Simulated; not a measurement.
Ga(As,Sb) alloys, zinc blende start, 64-atom cells

Cells and atoms relaxed. Order is of the mixed sites (0 random, negative unlike neighbours favoured); cells of high symmetry are ordered arrangements. Sheared cells and those that changed their type are left out. Enthalpies are against end members in the zinc blende type.

All values below come from PBE (plane waves to 420 eV, PAW). Scalar-relativistic, without spin–orbit coupling; with elements this heavy it can move edges by tenths of an eV. PBE all but closes the gaps of these alloys, which are semiconductors with clearly open gaps in reality, so the small differences between the listed gaps show no trend with composition or order.

| site fractions | space group | order in the first shell | volume (Å³/atom) | mixing enthalpy (meV a site of the first mixed sublattice) | PBE gap (eV) |
|---|---|---|---|---|---|
| (1) As 0.125, Sb 0.875 | P1 | -0.05 | 29.14 | 18 | 0.01 |
| (2) As 0.250, Sb 0.750 | P1 | -0.06 | 28.33 | 35 | 0.02 |
| (3) As 0.500, Sb 0.500 | P1 | 0.00 | 26.75 | 49 | 0.01 |
| (4) As 0.500, Sb 0.500 | P1 | +0.21 | 26.74 | 51 | 0.02 |
| (5) As 0.500, Sb 0.500 | P1 | -0.23 | 26.73 | 45 | 0.01 |
| (6) As 0.500, Sb 0.500 | P1 | -0.08 | 26.75 | 47 | 0.05 |
| (7) As 0.750, Sb 0.250 | P1 | 0.00 | 25.20 | 36 | 0.03 |
| (8) As 0.875, Sb 0.125 | P1 | 0.00 | (withheld) | (withheld) | 0.01 |

Question: Complete the blanks.

Answer: 
- (8) As 0.875, Sb 0.125, mixing enthalpy (meV a site of the first mixed sublattice): 21
- (8) As 0.875, Sb 0.125, volume (Å³/atom): 24.45
